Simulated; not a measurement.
## Quick settings and what they miss: Zr (P-1, 2 atoms in the cell)

Self-consistent single point.

```xyz
2
Lattice="3.2392 0.0000 0.0000 -1.6196 2.8053 0.0000 0.0000 0.0000 5.1722" Properties=species:S:1:pos:R:3 pbc="T T T"
Zr     0.0111     1.8592     1.2964
Zr     1.6085     0.9461     3.8758
```

Level of theory: PBEsol, PAW files made with PBE (plane waves).

Base settings: basis.ecutwfc = 420 eV; kpoints.mp_grid.grid = 12 12 7; hamiltonian.xc = pbesol; hamiltonian.pseudopotentials = {kind: paw} (the program's default PAW files); scf.occupations.method = cold; scf.occupations.width = 0.05 eV.

Tight run (finer mesh or higher cutoff; not a proven limit): basis.ecutwfc: 420 eV → 590 eV; kpoints.mp_grid.grid: 12 12 7 → 17 17 10; scf.convergence.dr2_threshold: default (1e-07 eV) → 1e-09 eV. It gave Fermi level (on the code's own zero) 13.70 eV; pressure -4.11 GPa; largest force (vector length) 0.037 eV/Å.

Quick runs, as changes from the base:
- A: the base itself
- B: basis.ecutwfc: 420 eV → 335 eV; kpoints.mp_grid.grid: 12 12 7 → 6 6 6; scf.occupations.width: 0.05 eV → 0.136 eV
- C: basis.ecutwfc: 420 eV → 250 eV; kpoints.mp_grid.grid: 12 12 7 → 3 3 3; scf.occupations.method: cold → fermi_dirac; scf.occupations.width: 0.05 eV → 0.5 eV
- D: basis.ecutwfc: 420 eV → 210 eV; kpoints.mp_grid.grid: 12 12 7 → 4 4 4; hamiltonian.xc: pbesol → lda; scf.occupations.method: cold → methfessel_paxton; scf.occupations.width: 0.05 eV → 0.2 eV [LDA (PW92)]
- E: basis.ecutwfc: 420 eV → 250 eV; kpoints.mp_grid.grid: 12 12 7 → 6 6 6; kpoints.mp_grid.shift: default → 0.5 0.5 0.5
- F: kpoints.mp_grid.grid: 12 12 7 → 4 4 4; scf.occupations.method: cold → gaussian; scf.occupations.width: 0.05 eV → 0.272 eV; kpoints.mp_grid.shift: default → 0.5 0.5 0.5

Energies are extrapolated to zero smearing width, which holds to low order in the width alone.

Dashes: energy of D, another energy zero.

† marks runs with another functional, U, potentials or spin treatment: their distance from the tight run is not a convergence error alone.

The count of work is k-points × plane waves × bands × iterations; it is no time. 

Pressures in the table are the program's without its Pulay estimate, at a fixed set of plane waves; the tight run's value above holds the estimate.

The starting cell comes from a database of computed structures (which also holds hypothetical and non-ambient phases and stackings), without a prior relaxation at this level. Its atoms were displaced at random from the sites of space group no. 194. In the base run, with a pressure of about -4 GPa the cell is away from its equilibrium volume at this level.

```
run  energy less tight (meV/atom)  pressure less tight (GPa)  largest miss in a force vector (eV/Å)  count of work / tight
---  ----------------------------  -------------------------  -------------------------------------  ---------------------
A                             2.8                       0.03                                  0.008                   0.18
B                            11.5                      -0.21                                  0.003                  0.027
C                           109.3                      -2.62                                  0.026                 0.0028
D†                              –                     -26.70                                  0.010                 0.0043
E                           113.5                      -5.87                                  0.019                  0.017
F                             6.6                      -0.02                                  0.083                  0.012
```

Among the runs at the tight run's level, the energy misses run from 2.8 to 113.5 meV/atom.

Keys are those of the program.
